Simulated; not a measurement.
The reference is Ni$_{3}$Sn (space group Pmmn, No. 59; a = 4.208 Å, b = 5.258 Å, c = 4.490 Å; non-magnetic; a cell from a computed database, its experimental status unchecked). Axes: x, y, z lie along a, b, c of the conventional cell.

The values are results of PBEsol (PAW; 420 eV plane waves; without spin-orbit coupling), not measurements.

Strains are applied to the cell and any free atomic positions relax; under biaxial strain the out-of-plane vector relaxes too.

One change was made to it. Results:

| quantity | base | after |
|---|---|---|
| pressure (mean of the normal stresses, compression positive) | 0.0 GPa | 2.9 GPa |
| shortest interatomic distance | 2.501 Å | 2.483 Å |

### Question
Which change produced these results?
(A) biaxial strain +1.37 %, plane normal [001], relaxed out of plane
(B) uniaxial strain ε_zz = −1.47 %
(C) isotropic strain −1.07 %

### Answer
B, uniaxial strain ε_zz = −1.47 %. For comparison, the pressure in the other runs: biaxial strain +1.37 %, plane normal [001], relaxed out of plane gives -2.3 GPa; isotropic strain −1.07 % gives 6.6 GPa.

Without a gap, meshes like the base's 11×9×10 leave anisotropic stresses uncertain by several tenths of a GPa, and small strain energies with them. No phonon test of stability was made. Seeded moments were not kept for the base. All final runs are without spin polarisation.
